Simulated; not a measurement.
**Band gap of WTe2 (P6₃/mmc, No. 194, 6 atoms in the cell; start mp-1019322; a measured phase of this formula has another space group) at several levels of theory**

No measured value is used here.

Unless a cell is named, each level is at its own relaxed cell (LDA 24.11, HSE06 27.19 Å³/atom).

Question: Put these levels in order of the band gap that they give for WTe2 (P6₃/mmc, No. 194, 6 atoms in the cell; start mp-1019322; a measured phase of this formula has another space group), smallest first: HSE06, LDA, PBE0, PBEsol+SOC, dielectric-dependent PBEsol hybrid.

Answer: PBEsol+SOC (0.54 eV), LDA (0.74 eV), dielectric-dependent PBEsol hybrid (1.00 eV), HSE06 (1.41 eV), PBE0 (1.75 eV)

Computed values are for a static lattice. Levels without +SOC have no spin–orbit coupling; where heavier elements are present it shifts gaps, mostly down, and can invert bands.  The dielectric-dependent PBEsol hybrid took an exact-exchange fraction of 0.063 (1/ε∞ as computed). HSE06: the relaxation could not lower the start's symmetry, so the cell can be a saddle point above a distorted one. Values are at the level's own relaxed cell; PBEsol+SOC at the PBE-D3(BJ) cell; PBE0 at the PBEsol cell; dielectric-dependent PBEsol hybrid at the PBEsol cell. Cutoffs and k meshes differ between the levels. The program's density-functional and Hartree–Fock values are scalar-relativistic unless marked +SOC, with PAW data made under PBE.

A start named mp-… is a Materials Project structure, which need not be a measured phase.
